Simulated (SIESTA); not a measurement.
**Short convergence ladders for rutile-type PbO₂ (one Pb atom displaced, hence Cmm2; 6 atoms in the cell)**

```yaml
crystal:
  lattice:
    - [4.97488, 0.00000, 0.00000]
    - [0.00000, 4.97488, 0.00000]
    - [0.00000, 0.00000, 3.40017]
  atoms:
    - { symbol: Pb, position: [0.00000, 0.00000, 0.01470] }
    - { symbol: Pb, position: [0.50000, 0.50000, 0.50000] }
    - { symbol: O, position: [0.30700, 0.30700, 0.00000] }
    - { symbol: O, position: [0.80700, 0.19300, 0.50000] }
    - { symbol: O, position: [0.19300, 0.80700, 0.50000] }
    - { symbol: O, position: [0.69300, 0.69300, 0.00000] }
```

Base method: GGA PBE, numerical atomic orbitals DZP, PseudoDojo PBE standard norm-conserving potentials (rewritten from UPF to PSML) (SIESTA 5.4.2).

Base settings: XC.functional = GGA; XC.authors = PBE; potentials = PseudoDojo PBE standard; PAO.BasisSize = DZP; PAO.EnergyShift = 0.01 Ry; MeshCutoff = 300 Ry; kgrid.MonkhorstPack = 3 3 5; OccupationFunction = FD; ElectronicTemperature = 1160.45 K; MaxSCFIterations = 150.

Core times come from one kind of shared machine, to one figure; runs under 30 s give none. They are rough: that the 1 1 2 mesh took longer than 5 5 7 doesn't show that a coarser mesh costs more.

**The k-point mesh**

The second cell is the first with its lattice scaled by 0.98.

Only quantities that move along the ladder and can be compared are tabulated.

| kgrid.MonkhorstPack | free energy less the last step's (meV/atom) | energy of the compressed cell less the first (meV/atom) | pressure (GPa) | largest difference of a force vector from the last step's (eV/Å) | core time / last (rough) |
|---|---|---|---|---|---|
| 1 1 2 | 77.38 | 156.34 | 23.39 | 0.479 | 0.3 |
| 2 2 3 | -6.24 | 98.42 | 12.88 | 0.064 | – |
| 3 3 5 | -2.56 | 91.26 | 11.71 | 0.008 | – |
| 4 4 5 | -0.74 | 90.73 | 11.68 | 0.006 | – |
| 5 5 7 | 0.28 | 90.68 | 11.75 | 0.004 | 0.2 |
| 6 6 8 | 0.25 | 90.98 | 11.80 | 0.001 | 0.5 |
| 10 10 14 | 0.00 | 91.18 | 11.81 | 0.000 | 1 |

Coarsest kgrid.MonkhorstPack that holds the energy of the compressed cell less the first within 2 meV/atom of the last step, with all finer ones: 3 3 5; the step before is off by 7.2 meV/atom.

Coarsest kgrid.MonkhorstPack that holds the forces within 0.005 eV/Å of the last step, with all finer ones: 5 5 7, at about 0.2 of the last step's time; the step before is off by 0.006 eV/Å.

Coarsest kgrid.MonkhorstPack that holds the free energy within 5 meV/atom of the last step, with all finer ones: 3 3 5; the step before is off by 6.2 meV/atom.

**The k-point mesh at a smearing width of 0.05 eV**

In this ladder: ElectronicTemperature = 580.23 K.

The second cell is the first with its lattice scaled by 0.98.

Only quantities that move along the ladder and can be compared are tabulated.

| kgrid.MonkhorstPack | free energy less the last step's (meV/atom) | energy of the compressed cell less the first (meV/atom) | pressure (GPa) | largest difference of a force vector from the last step's (eV/Å) | core time / last (rough) |
|---|---|---|---|---|---|
| 3 3 4 | -2.67 | 91.98 | 11.82 | 0.019 | – |
| 4 4 6 | -0.78 | 90.39 | 11.59 | 0.004 | 0.07 |
| 6 6 9 | 0.23 | 90.43 | 11.74 | 0.001 | 0.09 |
| 9 9 13 | -0.01 | 90.73 | 11.75 | 0.002 | 0.2 |
| 11 11 16 | -0.02 | 90.71 | 11.71 | 0.001 | 0.2 |
| 16 16 23 | 0.00 | 90.69 | 11.72 | 0.000 | 1 |

Coarsest kgrid.MonkhorstPack that holds the energy of the compressed cell less the first within 0.5 meV/atom of the last step, with all finer ones: 4 4 6, at about 0.07 of the last step's time; the step before is off by 1.3 meV/atom.

Coarsest kgrid.MonkhorstPack that holds the free energy within 1 meV/atom of the last step, with all finer ones: 4 4 6, at about 0.07 of the last step's time; the step before is off by 2.7 meV/atom.

Coarsest kgrid.MonkhorstPack that holds the forces within 0.01 eV/Å of the last step, with all finer ones: 4 4 6, at about 0.07 of the last step's time; the step before is off by 0.019 eV/Å.

**The width of Gaussian smearing**

In this ladder: kgrid.MonkhorstPack = 5 5 8; OccupationFunction = MP; OccupationMPOrder = 0.

Only quantities that move along the ladder and can be compared are tabulated.

```tsv
ElectronicTemperature	free energy less the last step's (meV/atom)	pressure (GPa)	largest difference of a force vector from the last step's (eV/Å)
11604.5 K	-28.24	13.70	0.071
3481.36 K	-1.62	11.83	0.015
1160.45 K	-0.08	11.59	0.002
232.09 K	0.00	11.56	0.000
116.05 K	0.00	11.56	0.000
```

Widest ElectronicTemperature that holds the forces within 0.02 eV/Å of the last step, with all finer ones: 3481.36 K; the step before is off by 0.071 eV/Å.

Widest ElectronicTemperature that holds the pressure within 0.2 GPa of the last step, with all finer ones: 1160.45 K; the step before is off by 0.27 GPa.

Widest ElectronicTemperature that holds the free energy within 2 meV/atom of the last step, with all finer ones: 3481.36 K; the step before is off by 28 meV/atom.

On the base run: the starting cell has typed, rounded lattice constants, without a prior relaxation at this level. Its lattice was rescaled by up to half a per cent. One atom was moved a little off its site on purpose. Values carry the incompleteness of an atom-centred basis. In the base run, with a pressure of about 12 GPa the cell is away from its equilibrium volume at this level. The run gives no clean gap (levels at the Fermi energy touch, overlap or are partly filled at this smearing), which alone does not show that the compound is a metal. Without a gap this mesh is coarse (it stands for a supercell whose shortest vector is 15 Å).
